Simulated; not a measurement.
The parent structure is Nb in the bcc (W type) structure (space group Im-3m, No. 229; a = 3.2713 Å).

It is then changed as follows: every Nb is replaced by Mn; the structure is relaxed again.

Levels (PAW): PBEsol (420 eV, no spin-orbit coupling); r2SCAN (500 eV, no SOC).

The geometry is relaxed with PBEsol.

PBEsol pressure: 0.0 GPa
PBEsol largest site moment: 0.60 μB
PBEsol magnetic state: ferromagnetic

How does going to r2SCAN change the pressure, largest site moment and magnetic state?

The pressure goes from zero to 8.7 GPa; the largest site moment goes up by 0.49 μB to 1.09 μB; the magnetic state remains ferromagnetic.

The magnetic state is the one reached from the starting moments; the real material's order can differ, and small cells can't hold many antiferromagnetic ones. Single points use the geometry relaxed with PBEsol. Their cutoffs differ, which shifts pressures a little. No phonon test of stability was made. Spin-polarised in the final run: PBEsol Mn and r2SCAN Mn; the other runs are not. Real Mn is antiferromagnetic at low temperature and ambient pressure, an order that this cell doesn't hold. This is not the structure that Mn has at room temperature and ambient pressure.
